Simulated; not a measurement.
## What pressure 3 GPa does to TiO2

The parent structure is TiO₂ in the anatase structure (space group I4_1/amd, No. 141; a = 3.798 Å, c = 9.704 Å).

It is then changed as follows: cell and atoms relaxed at a pressure of 3 GPa.

Computed with Kohn–Sham DFT with the PBE functional, run with PAW and 420 eV plane waves, no spin-orbit coupling, earlier PAW set. k-mesh 12×12×12 (Γ-centred); smearing 0.05 eV (Fermi–Dirac).

The volume per atom falls by 0.20 Å³, from 11.67 Å³ to 11.47 Å³ and the density goes up by 0.06 g/cm³ (3.79 g/cm³ → 3.85 g/cm³). The c/a ratio decreases by 0.0222, from 2.555 to 2.532 and the enthalpy H = E + PV relative to the base's energy amounts to +0.22 eV/atom. The band gap drops by 0.01 eV, from 2.13 eV to 2.12 eV and the gap character remains indirect, Γ–X (87 % along) → Γ. The smallest direct gap goes up by 0.02 eV (2.43 eV → 2.45 eV) and the mean gap deformation potential ΔEg/Δln V comes out as +0.8 eV. The width of the top valence band goes up by 0.02 eV (0.84 eV → 0.86 eV).

Final structure:

```yaml
crystal:
  lattice:
    - [-1.89405, 1.89405, 4.79659]
    - [1.89405, -1.89405, 4.79659]
    - [1.89405, 1.89405, -4.79659]
  atoms:
    - { symbol: Ti, position: [0.50000, 0.50000, 0.00000] }
    - { symbol: Ti, position: [0.25000, 0.75000, 0.50000] }
    - { symbol: O, position: [0.29224, 0.29224, 0.00000] }
    - { symbol: O, position: [0.04224, 0.54224, 0.50000] }
    - { symbol: O, position: [0.45776, 0.95776, 0.50000] }
    - { symbol: O, position: [0.70776, 0.70776, 0.00000] }
```

Load acts through the strain it causes; cell and atoms are relaxed under it. Stability against distortions was not tested. The final runs are not spin-polarised.
